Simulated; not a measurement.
A stack in vacuum: 2 layers of AlN-ML, started at antiparallel, no shift (facing Al atop N and N atop Al, held by symmetry; AlN-ML a predicted or substrate-bound sheet, here free).

Values marked by level come from PBE+D3(BJ) (plane waves to 420 eV, PAW); HSE06 (plane waves to 420 eV, PAW). Geometries and values that name no level are of the first. Scalar-relativistic, without spin–orbit coupling; PBE gaps are too small against experiment. Its k-point mesh 12×12×1, Fermi–Dirac width 0.01 eV. HSE06 ran on meshes of its own (9×9×1); its edges and gaps are taken over the mesh and over extra points off it, mostly where PBE has its edges. A dipole correction is on.

**Question.** Predict its spacing, binding and gap.

**Answer.** 
| Quantity | Result |
|---|---|
| gap between facing atomic planes | 2.06 Å |
| step of the vacuum level across the stack (top less bottom) | 0.00 eV |
| interaction energy of the frozen layers | -132.6 meV/Å² |
| bonding between the layers | chemical, by the spacing and the binding; the sheets are no longer the free ones |
| interaction energy without the D3 term at this geometry | -96.4 meV/Å² |
| PBE gap over the mesh and listed points off it | 3.80 eV, indirect (lowest direct gap 4.51 eV) |
| valence and conduction edges under the vacuum level of the lower face | 5.65 and 1.86 eV |
| HSE06 gap at the same geometry | 4.95 eV |
